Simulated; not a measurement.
Levels about the gap of amorphous Si₃₀N₄₁Al (72 atoms in a cell of 809 Å³, 2.96 g/cm³; zone centre alone, so wide bands show as single levels with stretches between that a denser mesh fills), at the geometry that PBE relaxed, where it gives 3.9 GPa on a denser mesh. The participation number counts the atoms over which a state spreads; weights are charges in smoothed Voronoi cells. The levels come from a single point, so bond lengths are those of that geometry. Method of the levels: PBE, scalar-relativistic without spin-orbit coupling. Sampling: the zone centre alone; Fermi-Dirac width 0.02 eV; no spin polarisation. At PBE the levels at the filled edge of the gap are localised (band-tail or defect states), and the nearest spread-out levels lie 2.6 eV apart at the zone centre.

It comes from a melt-quench run on a machine-learned potential (CHGNet), relaxed afterwards by DFT. N atoms were pushed apart under 1.9 Å during the dynamics, to hinder bonds among them. The hot cell started wider than the set density and was brought back towards it in steps. It is the lowest in DFT energy of 2 quenches. It is a model cell: composition and starting density were chosen by hand, and all elements were melted together. No dispersion term was used. Its density started from a set value of 2.96 and ended at 2.96 g/cm³. The simulated quench (nominally 380 K/ps over its main leg) is rapid and tends to freeze in more defects than a deposited or slowly cooled glass has. A cell of this size samples the disorder only roughly. The volume was held where the preparation left it and the shape relaxed, at a PBE pressure of 3.9 GPa. Stress components on the final sampling reach 4.1 GPa. On a 2×2×2 Γ-centred mesh force components of up to 0.15 eV/Å stay, since the relaxation ran on the zone centre alone.

```json
[
 {"E - E(highest filled), eV": "-0.84", "filling": "filled", "participation number": "10.8", "largest on": "N, 3 neighbours", "weight N": "0.88", "weight Si": "0.12", "weight Al": "0.00"},
 {"E - E(highest filled), eV": "-0.75", "filling": "filled", "participation number": "24.6", "largest on": "N, 3 neighbours", "weight N": "0.89", "weight Si": "0.11", "weight Al": "0.00"},
 {"E - E(highest filled), eV": "-0.58", "filling": "filled", "participation number": "9.3", "largest on": "N, 3 neighbours", "weight N": "0.89", "weight Si": "0.10", "weight Al": "0.01"},
 {"E - E(highest filled), eV": "-0.48", "filling": "filled", "participation number": "14.3", "largest on": "N, 3 neighbours", "weight N": "0.90", "weight Si": "0.10", "weight Al": "0.00"},
 {"E - E(highest filled), eV": "-0.29", "filling": "filled", "participation number": "17.2", "largest on": "N, 2 neighbours", "weight N": "0.89", "weight Si": "0.11", "weight Al": "0.00"},
 {"E - E(highest filled), eV": "-0.04", "filling": "filled", "participation number": "7.4", "largest on": "N, 2 neighbours", "weight N": "0.89", "weight Si": "0.11", "weight Al": "0.00"},
 {"E - E(highest filled), eV": "0.00", "filling": "filled", "participation number": "11.3", "largest on": "N, 3 neighbours", "weight N": "0.90", "weight Si": "0.10", "weight Al": "0.00"},
 {"E - E(highest filled), eV": "2.33", "filling": "empty", "participation number": "16.1", "largest on": "Si, 4 neighbours", "weight N": "0.48", "weight Si": "0.51", "weight Al": "0.00"},
 {"E - E(highest filled), eV": "3.21", "filling": "empty", "participation number": "33.5", "largest on": "Si, 4 neighbours", "weight N": "0.48", "weight Si": "0.52", "weight Al": "0.01"},
 {"E - E(highest filled), eV": "3.39", "filling": "empty", "participation number": "25.9", "largest on": "Si, 4 neighbours", "weight N": "0.45", "weight Si": "0.55", "weight Al": "0.00"},
 {"E - E(highest filled), eV": "3.58", "filling": "empty", "participation number": "33.9", "largest on": "Si, 4 neighbours", "weight N": "0.45", "weight Si": "0.53", "weight Al": "0.02"},
 {"E - E(highest filled), eV": "3.78", "filling": "empty", "participation number": "38.0", "largest on": "Si, 4 neighbours", "weight N": "0.45", "weight Si": "0.52", "weight Al": "0.03"},
 {"E - E(highest filled), eV": "3.82", "filling": "empty", "participation number": "39.8", "largest on": "Si, 4 neighbours", "weight N": "0.46", "weight Si": "0.54", "weight Al": "0.00"},
 {"E - E(highest filled), eV": "3.88", "filling": "empty", "participation number": "39.3", "largest on": "Si, 4 neighbours", "weight N": "0.47", "weight Si": "0.53", "weight Al": "0.00"}
]
```

Most localised among these is the filled level at -0.04 eV, on a N atom, which has 2 neighbours (Si 1.59 Å, Si 1.61 Å).
